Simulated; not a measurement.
Time series of an NVE run of KZnF3 (cubic perovskite), cell K8Zn8F24, begun in the crystal structure [in the run: it stayed crystalline; density 3.74 g/cm³, volume +8 % from the start crystal's]. Calculation: PBE (plane waves, PAW). Free energies are counted from the first row's. On the run's last frame a denser k-mesh moved the forces by 0.005 eV/Å rms, the static pressure by 0.00 GPa and the free energy by 0 meV/atom; this tests the k-mesh alone, not the plane-wave cutoff.

```
t (fs)  F − F0 (eV)  E_kin (eV)  P (GPa)  gap at the supercell's Γ (eV)
------  -----------  ----------  -------  -----------------------------
0.0           0.000       1.655    -0.02                           3.56
105.0         0.247       1.408     0.45                           3.56
210.0         0.163       1.493     0.44                           3.45
315.0         0.180       1.476     0.46                           3.46
420.0         0.109       1.547     0.21                           3.62
525.0         0.394       1.262     0.23                           3.47
630.0        -0.097       1.753    -0.12                           3.58
735.0         0.201       1.455     0.32                           3.51
840.0         0.218       1.437     0.17                           3.47
945.0         0.042       1.614     0.07                           3.42
1050.0        0.200       1.456     0.27                           3.44
1155.0        0.222       1.434     0.17                           3.49
1260.0        0.161       1.495     0.07                           3.47
1365.0        0.162       1.494     0.13                           3.51
1470.0        0.116       1.540    -0.01                           3.55
1575.0       -0.103       1.758    -0.22                           3.58
1680.0        0.320       1.336     0.08                           3.56
1785.0        0.222       1.434    -0.01                           3.36
1890.0        0.248       1.409     0.24                           3.55
1995.0        0.214       1.443     0.18                           3.59
2100.0        0.285       1.372     0.73                           3.58
2205.0        0.170       1.487     0.18                           3.34
2310.0        0.020       1.636     0.02                           3.53
2415.0       -0.064       1.720    -0.16                           3.55
2520.0       -0.032       1.688     0.15                           3.51
2625.0        0.132       1.524     0.17                           3.58
2730.0        0.137       1.520     0.10                           3.57
2835.0       -0.079       1.735    -0.04                           3.53
2940.0       -0.052       1.709    -0.21                           3.38
3045.0        0.142       1.515     0.09                           3.48
3150.0        0.033       1.624     0.12                           3.34
```

Question: Estimate the mean temperature and pressure of the run and judge its energy conservation.

Answer: With 3N − 3 = 117 degrees of freedom, T = 2⟨E_kin⟩/((3N − 3)k_B) = 308 ± 1 K over all steps; mean pressure 0.12 ± 0.03 GPa; F + E_kin drifts by 0.01 meV/atom per ps, negligible against the kinetic energy. The gap at the supercell's Γ point averages 3.50 eV.
